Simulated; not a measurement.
Unnamed-code run on a (110) slab of GeTe (cut from a parent of space group no. 160; 10 atoms in the cell): self-consistent single point.

Method: PBE (plane waves, PAW; the unnamed code).

```yaml
crystal:
  lattice:
    - [6.09541, 0.00000, 0.00000]
    - [-5.79225, 4.40557, 0.00000]
    - [0.00000, 0.00000, 22.40310]
  atoms:
    - { symbol: Ge, position: [0.97669, 0.73446, 0.31246] }
    - { symbol: Ge, position: [0.97669, 0.23446, 0.40623] }
    - { symbol: Ge, position: [0.97669, 0.73446, 0.50000] }
    - { symbol: Ge, position: [0.97669, 0.23446, 0.59377] }
    - { symbol: Ge, position: [0.97669, 0.73446, 0.68754] }
    - { symbol: Te, position: [0.58633, 0.80755, 0.31246] }
    - { symbol: Te, position: [0.58633, 0.30755, 0.40623] }
    - { symbol: Te, position: [0.58633, 0.80755, 0.50000] }
    - { symbol: Te, position: [0.58633, 0.30755, 0.59377] }
    - { symbol: Te, position: [0.58633, 0.80755, 0.68754] }
```

Reference input (self-consistent single point, DFT, PBE, plane waves, default PAW files): basis.ecutwfc = 420 eV; kpoints.mp_grid.grid = 3 3 1; hamiltonian.xc = pbe; hamiltonian.pseudopotentials = {kind: paw} (the program's default PAW files); scf.occupations.method = fermi_dirac; scf.occupations.width = 0.05 eV. This run's input differs from it in these lines:

Unnamed-code input:
```diff
@@ -19,3 +19,3 @@
 kpoints:
-  mp_grid: { grid: [3, 3, 1] }
+  mp_grid: { grid: [4, 3, 1] }
 hamiltonian:
```

The program printed (abridged):

```
SCF iter   1: F=—  HF=-56374.015700 eV  |F-HF|=—  |Δ(HF+E_count)|=         —  Δρ=2.20e-3  dr2=1.13e-1  ethr=1.77e-3  ⟨swp⟩=8.0  Hψ=2515  notcnv=0  defer=13
all-band conjugate gradients solve this SCF's bands
preconditioner: auto → Resta (q_TF=auto, 2.164 Å⁻¹)
SCF iter   2: F=—  HF=-56374.000956 eV  |F-HF|=—  |Δ(HF+E_count)|=   1.47e-2  Δρ=1.15e-3  dr2=6.10e-2  ethr=7.51e-5  ⟨swp⟩=3.0  Hψ=977  notcnv=0  defer=37
   [... lines left out ...]
SCF iter   5: F=—  HF=-56373.995665 eV  |F-HF|=—  |Δ(HF+E_count)|=   1.03e-4  Δρ=9.32e-5  dr2=7.18e-5  ethr=6.77e-7  ⟨swp⟩=2.0  Hψ=746  notcnv=0  defer=37
SCF iter   6: F=—  HF=-56373.995654 eV  |F-HF|=—  |Δ(HF+E_count)|=   1.08e-5  Δρ=2.72e-5  dr2=6.68e-6  ethr=4.79e-8  ⟨swp⟩=2.0  Hψ=981  notcnv=0  defer=37
SCF iter   7: F=—  HF=-56373.995658 eV  |F-HF|=—  |Δ(HF+E_count)|=   3.60e-6  Δρ=1.12e-5  dr2=9.60e-7  ethr=4.45e-9  ⟨swp⟩=2.0  Hψ=948  notcnv=0  defer=37
SCF iter   8: F=-56373.995659 eV  HF=-56373.995659 eV  |F-HF|=1.23e-8  |Δ(HF+E_count)|=   8.57e-7  Δρ=3.30e-6  dr2=9.15e-8  ethr=6.67e-11  ⟨swp⟩=11.1  Hψ=3098  notcnv=0
SCF 1 converged in 8 iterations: F = -56373.995659 eV  dr2 = 9.15e-8
Free energy (F): -56373.995659 eV
Internal energy: -56373.994968 eV  (E = F + TS)
E sigma→0 (E₀):  -56373.995313 eV
Entropy (-TS):   -0.000691 eV (-0.069 meV/atom)
Fermi energy:    1.696751 eV
--- Forces (eV/Å), atoms counted from 1 ---
  atom   1  Ge    -0.65661089     0.22655365     0.49528405
  atom   2  Ge     0.36856787     0.28568675    -0.57748279
  atom   3  Ge    -0.32815435     0.26100492     0.00000000
  atom   4  Ge     0.36856787     0.28568675     0.57748279
  atom   5  Ge    -0.65661089     0.22655365    -0.49528405
  atom   6  Te     0.55781447    -0.02858570     0.24684219
  atom   7  Te    -0.21851135    -0.34367348    -0.46386912
  atom   8  Te     0.22564126    -0.54092840     0.00000000
  atom   9  Te    -0.21851135    -0.34367348     0.46386912
  atom  10  Te     0.55781447    -0.02858570    -0.24684219
--- Stress (GPa, compression-positive) ---
       -0.880472       0.070395       0.000000
        0.070395      -0.743396       0.000000
        0.000000       0.000000      -0.495492
  P = ⅓ Tr σ = -0.7065 GPa (-7.065 kbar)
  The stress holds the Pulay correction. Without it, at fixed plane waves, as pw.x and ABINIT print it: P = -0.7182 GPa
```

The run converged in 8 iterations. Against the reference run the free energy goes up by 11.5 meV/atom, the largest force goes from 0.775 to 0.853 eV/Å and the gap on the mesh hardly changes (0.569 to 0.572 eV).

The starting cell comes from a database of computed structures (which also holds hypothetical and non-ambient phases and stackings), without a prior relaxation at this level. The slab is cut from that crystal, and its faces are unrelaxed. Its lattice was rescaled by up to half a per cent. Spin-orbit coupling is off. Spin polarisation is off, though cut faces can carry moments; a gap of a slab can lie between surface states. Another mesh or the band path of this cell gives a smaller gap, so this value is not converged in the mesh.
